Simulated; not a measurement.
## TiC (model structure, started from the CrB type, Cmcm, No. 63, 4 atoms in the cell): properties by level of theory

```tsv
level (code)	volume per atom (Å³/atom)	enthalpy of formation (eV/atom)
PBE	10.55	-0.398
PBEsol	9.93	-0.477
PBE-D3(BJ)	9.92	-0.462
```

The program's density-functional and Hartree–Fock values are scalar-relativistic unless marked +SOC, with PAW data made under PBE.

The computed numbers hold no vibrational or temperature effects.

A model structure was made by putting elements into a prototype or built by hand; it is no filed structure, need not be a known phase, and can be a saddle point held by its symmetry.

The program is an electronic-structure code.
